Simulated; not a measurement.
A set of cells, compared by their work function (top / bottom face where they differ).

Cell A: a slab of Ru (hcp, P6₃/mmc) cut along (0001), 30 atoms, hexagonal cell of 5.44 Å (25.7 Å²), symmetry P-6m2 within 0.02 Å, 16.1 Å thick under 15 Å of vacuum, in-plane vectors held at the crystal's; planes from bottom to top: F | Ru4 × 7 | F; added, foreign or displaced atoms, above the top plane and below the bottom plane: two times F bound to 3 Ru at 2.28 Å; spin state with PBE: run without spin, k-point mesh 10×10×1.
```yaml
crystal:
  lattice:
    - [5.44387, 0.00000, 0.00000]
    - [2.72194, 4.71453, 0.00000]
    - [0.00000, 0.00000, 31.20890]
  atoms:
    - { symbol: Ru, position: [0.00396, 0.00396, 0.29600] }
    - { symbol: Ru, position: [0.49207, 0.00396, 0.29600] }
    - { symbol: Ru, position: [0.00396, 0.49207, 0.29600] }
    - { symbol: Ru, position: [0.50000, 0.50000, 0.29668] }
    - { symbol: Ru, position: [0.83177, 0.33411, 0.36226] }
    - { symbol: Ru, position: [0.33411, 0.33411, 0.36226] }
    - { symbol: Ru, position: [0.83333, 0.83333, 0.36034] }
    - { symbol: Ru, position: [0.33411, 0.83177, 0.36226] }
    - { symbol: Ru, position: [0.99927, 0.99927, 0.43105] }
    - { symbol: Ru, position: [0.50146, 0.99927, 0.43105] }
    - { symbol: Ru, position: [0.99927, 0.50146, 0.43105] }
    - { symbol: Ru, position: [0.50000, 0.50000, 0.43118] }
    - { symbol: Ru, position: [0.83444, 0.33278, 0.50000] }
    - { symbol: Ru, position: [0.33278, 0.33278, 0.50000] }
    - { symbol: Ru, position: [0.83333, 0.83333, 0.50000] }
    - { symbol: Ru, position: [0.33278, 0.83444, 0.50000] }
    - { symbol: Ru, position: [0.99927, 0.99927, 0.56895] }
    - { symbol: Ru, position: [0.50146, 0.99927, 0.56895] }
    - { symbol: Ru, position: [0.99927, 0.50146, 0.56895] }
    - { symbol: Ru, position: [0.50000, 0.50000, 0.56882] }
    - { symbol: Ru, position: [0.83177, 0.33411, 0.63774] }
    - { symbol: Ru, position: [0.33411, 0.33411, 0.63774] }
    - { symbol: Ru, position: [0.83333, 0.83333, 0.63966] }
    - { symbol: Ru, position: [0.33411, 0.83177, 0.63774] }
    - { symbol: Ru, position: [0.00396, 0.00396, 0.70400] }
    - { symbol: Ru, position: [0.49207, 0.00396, 0.70400] }
    - { symbol: Ru, position: [0.00396, 0.49207, 0.70400] }
    - { symbol: Ru, position: [0.50000, 0.50000, 0.70332] }
    - { symbol: F, position: [0.16667, 0.16667, 0.75805] }
    - { symbol: F, position: [0.16667, 0.16667, 0.24195] }
```

Cell B: a slab of Ru (hcp, P6₃/mmc) cut along (0001), 16 atoms, oblique cell of 5.44 × 2.72 Å (12.8 Å²), symmetry Pmm2 within 0.02 Å, 16.1 Å thick under 15 Å of vacuum, in-plane vectors held at the crystal's; planes from bottom to top: F | Ru2 × 7 | F; added, foreign or displaced atoms, above the top plane and below the bottom plane: two times F in an off-centre threefold hollow, nearest to 1 Ru at 2.09 Å, with two more Ru somewhat farther off; spin state with PBE: run without spin, k-point mesh 10×20×1.
```yaml
crystal:
  lattice:
    - [5.44387, 0.00000, 0.00000]
    - [1.36097, 2.35727, 0.00000]
    - [0.00000, 0.00000, 31.20890]
  atoms:
    - { symbol: Ru, position: [0.99538, 0.00462, 0.29637] }
    - { symbol: Ru, position: [0.47993, 0.02007, 0.29619] }
    - { symbol: Ru, position: [0.82686, 0.67314, 0.36109] }
    - { symbol: Ru, position: [0.32900, 0.67100, 0.36237] }
    - { symbol: Ru, position: [0.99346, 0.00654, 0.43106] }
    - { symbol: Ru, position: [0.49710, 0.00290, 0.43114] }
    - { symbol: Ru, position: [0.83028, 0.66972, 0.50000] }
    - { symbol: Ru, position: [0.32878, 0.67122, 0.50000] }
    - { symbol: Ru, position: [0.99346, 0.00654, 0.56894] }
    - { symbol: Ru, position: [0.49710, 0.00290, 0.56886] }
    - { symbol: Ru, position: [0.82686, 0.67314, 0.63891] }
    - { symbol: Ru, position: [0.32900, 0.67100, 0.63763] }
    - { symbol: Ru, position: [0.99538, 0.00462, 0.70363] }
    - { symbol: Ru, position: [0.47993, 0.02007, 0.70381] }
    - { symbol: F, position: [0.21540, 0.28460, 0.75745] }
    - { symbol: F, position: [0.21540, 0.28460, 0.24255] }
```

Cell C: a slab of Ru (hcp, P6₃/mmc) cut along (0001), 9 atoms, hexagonal cell of 2.72 Å (6.4 Å²), symmetry P-6m2 within 0.02 Å, 15.9 Å thick under 15 Å of vacuum, in-plane vectors held at the crystal's; planes from bottom to top: F | Ru × 7 | F; added, foreign or displaced atoms, above the top plane and below the bottom plane: two times F bound to 3 Ru at 2.22 Å; spin state with PBE: run without spin, k-point mesh 20×20×1.
```
Ru7F2
1.0
    2.72194     0.00000     0.00000
    1.36097     2.35727     0.00000
    0.00000     0.00000    31.20890
Ru F
7 2
Direct
  0.00000   0.00000   0.29553
  0.66667   0.66667   0.36145
  0.00000   0.00000   0.43141
  0.66667   0.66667   0.50000
  0.00000   0.00000   0.56859
  0.66667   0.66667   0.63855
  0.00000   0.00000   0.70447
  0.33333   0.33333   0.75475
  0.33333   0.33333   0.24525
```

Plane-wave PAW calculations with the program, its default PAW set, cutoff 420 eV, 500 eV for r2SCAN. The structures are at rest with PBE, within the held lattices; other levels are single points on them. Neutral cells; Fermi-Dirac smearing of at most 0.10 eV in the solids, energies taken to zero width. The lattices are those relaxed with PBE, so at other levels the solids can be strained, which adds to the spread. Larger cells are relaxed from a start prepared with the learned potential CHGNet till forces fall under 0.03 eV/Å, which some starts already meet. Cells are local rest points, mostly with their start's symmetry. The d electrons get no Hubbard U. Values are for these cell sizes. The runs are scalar-relativistic, without spin-orbit coupling. A dispersion term ran beside these levels; it doesn't touch the electrons. Vacuum level less Fermi level; the slabs are metallic.

Q: What does PBE give for the work function (top / bottom face where they differ) of each cell (eV)?

A: 
```csv
cell,PBE
A,5.58
B,6.54
C,7.52
```

With PBE the top face's value is lowest for A and highest for C.

Q: How do the other levels compare?

A: 
```
cell  r2SCAN
----  ------
A       5.65
B       6.76
C       7.87
```

With r2SCAN the top face's value is lowest for A and highest for C.
